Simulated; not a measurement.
Take Li2Se in the anti-fluorite structure (space group Fm-3m, No. 225; a = 5.9448 Å) as the base. Axes: x, y, z lie along the cube axes.

Structures relaxed with PBEsol, PAW, 420 eV (spin-orbit coupling left out).

Base:

Simulated powder pattern, Mo Kα, λ = 0.71073 Å (kinematic, ideal powder, no thermal factors, no anomalous dispersion; the 8 strongest lines at most, above 2 %, up to 2θ = 40°):

```json
[
 {"2θ (°)": "11.89", "I/Imax (%)": "100", "hkl": "(111)"},
 {"2θ (°)": "13.73", "I/Imax (%)": "39", "hkl": "(200)"},
 {"2θ (°)": "19.47", "I/Imax (%)": "52", "hkl": "(220)"},
 {"2θ (°)": "22.87", "I/Imax (%)": "52", "hkl": "(311)"},
 {"2θ (°)": "30.21", "I/Imax (%)": "23", "hkl": "(331)"},
 {"2θ (°)": "31.01", "I/Imax (%)": "16", "hkl": "(420)"},
 {"2θ (°)": "34.06", "I/Imax (%)": "20", "hkl": "(422)"},
 {"2θ (°)": "36.19", "I/Imax (%)": "17", "hkl": "(511)"}
]
```

One thing is altered: tensile biaxial strain of 2.50 % in the plane normal to [111], as in epitaxy on a mismatched substrate; the out-of-plane cell vector and the atoms relax.

After the change:

Simulated powder pattern, Mo Kα, λ = 0.71073 Å (kinematic, ideal powder, no thermal factors, no anomalous dispersion; the 8 strongest lines at most, above 2 %, up to 2θ = 40°):

```csv
2θ (°),I/Imax (%),hkl
11.64,100,(1 1 -1)
12.02,31,(111)
13.56,52,(200)
18.99,36,(2 0 -2)
19.45,33,(220)
22.33,18,(1 1 -3)
22.53,35,(3 1 -1)
22.93,16,(311)
```

The indices refer to the base's conventional cell; one index is shown for lines that coincide. The space group is now R-3m (No. 166).

No phonon test of stability was made.
